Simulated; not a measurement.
Functionals compared on the (100) surface of NiAl in its 1x1 cell (cut with top plane Ni, bottom plane Al), outermost plane spacing 1.45 Å in the ideal cut, in the program (plane waves, PAW). The structure was relaxed with PBE; the other rows are single points on it, each with its references at the same level. Cutoff 420 eV (500 eV for r2SCAN). The surface energy is the mean of two unlike faces.

Slab: 8 atoms, Al4Ni4, 10.1 Å thick at the start (thin: gaps and levels are the slab's own); k 13x13x1, smearing 0.1 eV, dipole-corrected; all atoms relaxed; symmetry of the start imposed; no spin (magnetic order not tried), no spin-orbit, no U. These notes are the PBE run's.

```csv
functional,surface energy (J/m²),work function of the top face (eV),rough cost of the single point
PBE,2.31,4.67,–
LDA,2.73,5.02,about 17 core-seconds (a rough figure)
PBEsol,2.61,4.77,roughly 19 core-seconds
RPBE,[?],[?],around 19 core-seconds (rough)
r2SCAN,2.59,4.65,roughly 50 core-seconds
```

### Question
Complete the blanks.

### Answer

- RPBE, surface energy (J/m²): 2.13
- RPBE, work function of the top face (eV): 4.49

The program is a quantum-chemistry and plane-wave code.
